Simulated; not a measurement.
Consider MgS in the rock salt structure (space group Fm-3m, No. 225; a = 5.230 Å). Axes: x, y, z lie along the cube axes.

Level of theory: DFT with PBE, PAW potentials and a 420 eV plane-wave cutoff, no SOC.

For the base:

| Item | Result |
|---|---|
| Electron mass | 0.52 mₑ along k, 0.29 mₑ across (at X) |
| Valley order | X along ⟨100⟩ 2.76 eV; Γ 3.60 eV |
| Volume per atom | 17.88 Å³ |

The change: uniaxial stress, 3 GPa tension along z, with the cell and atoms free to relax against it.

Q: What happens to the electron mass, valley order and volume per atom?

A: The electron mass becomes 0.50 mₑ along k, 0.30 mₑ across (at X) (base: 0.52 mₑ along k, 0.29 mₑ across (at X)); the valley order (the lowest conduction-band minima on the path, energy above the VBM, named in the base's zone) becomes X along [100] 2.58 eV; X along [001] 2.76 eV; Γ 3.38 eV (base: X along ⟨100⟩ 2.76 eV; Γ 3.60 eV); the volume per atom increases by 0.30 Å³ (17.88 Å³ → 18.18 Å³).

The levels and masses belong to the bands next to the band gap. Load acts through the strain it causes; cell and atoms are relaxed under it. Effective masses come from finite differences of ±0.01 Å⁻¹. Along k means along the line from Γ to the band edge. Stability under load was not tested beyond the relaxation.
